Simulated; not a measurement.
# Ca(OH)2: pressure series

Start from Ca(OH)₂ (space group P-3m1, No. 164; a = 3.561 Å, c = 4.768 Å; layered).

Cell and atoms are relaxed at each pressure.

Computed with PBEsol, scalar-relativistic without spin-orbit coupling.

Notes on the quantities. enthalpy: H = E + PV relative to the base's energy.

```json
[
 {"change": "base", "enthalpy": "–", "density": "2.35 g/cm³", "electron mass": "0.53 mₑ along c, 0.45 mₑ across (at Γ)", "width of the top valence band": "0.94 eV", "band gap": "4.19 eV"},
 {"change": "pressure −2 GPa", "enthalpy": "-0.14 eV/atom", "density": "(withheld)", "electron mass": "0.55 mₑ along c, 0.48 mₑ across (at Γ)", "width of the top valence band": "0.72 eV", "band gap": "(withheld)"},
 {"change": "pressure −1 GPa", "enthalpy": "-0.07 eV/atom", "density": "2.27 g/cm³", "electron mass": "–", "width of the top valence band": "0.86 eV", "band gap": "4.07 eV"},
 {"change": "pressure 0.3 GPa", "enthalpy": "+0.02 eV/atom", "density": "(withheld)", "electron mass": "0.53 mₑ along c, 0.45 mₑ across (at Γ)", "width of the top valence band": "0.97 eV", "band gap": "4.22 eV"},
 {"change": "pressure 0.7 GPa", "enthalpy": "+0.05 eV/atom", "density": "2.39 g/cm³", "electron mass": "0.53 mₑ along c, 0.45 mₑ across (at Γ)", "width of the top valence band": "0.99 eV", "band gap": "4.26 eV"},
 {"change": "pressure 1.5 GPa", "enthalpy": "+0.10 eV/atom", "density": "2.44 g/cm³", "electron mass": "0.52 mₑ along c, 0.44 mₑ across (at Γ)", "width of the top valence band": "1.01 eV", "band gap": "4.34 eV"},
 {"change": "pressure 3 GPa", "enthalpy": "+0.19 eV/atom", "density": "2.51 g/cm³", "electron mass": "0.52 mₑ along c, 0.44 mₑ across (at Γ)", "width of the top valence band": "1.00 eV", "band gap": "4.46 eV"},
 {"change": "pressure 5 GPa", "enthalpy": "+0.31 eV/atom", "density": "2.59 g/cm³", "electron mass": "0.51 mₑ along c, 0.44 mₑ across (at Γ)", "width of the top valence band": "0.99 eV", "band gap": "4.59 eV"},
 {"change": "pressure 7.5 GPa", "enthalpy": "+0.45 eV/atom", "density": "2.68 g/cm³", "electron mass": "0.51 mₑ along c, 0.43 mₑ across (at Γ)", "width of the top valence band": "0.98 eV", "band gap": "4.75 eV"},
 {"change": "pressure 10 GPa", "enthalpy": "+0.60 eV/atom", "density": "2.76 g/cm³", "electron mass": "0.51 mₑ along c, 0.43 mₑ across (at Γ)", "width of the top valence band": "0.98 eV", "band gap": "4.88 eV"}
]
```

Task: Some entries are withheld; estimate them.

Result: 
- pressure −2 GPa, density: 2.14 g/cm³
- pressure −2 GPa, band gap: 3.86 eV
- pressure 0.3 GPa, density: 2.37 g/cm³

Load acts through the strain it causes; cell and atoms are relaxed under it. Effective masses come from finite differences of ±0.01 Å⁻¹. Whether these cells are dynamically stable was not tested. Competing high-pressure phases were not computed. No dispersion term is included in the PBEsol runs.
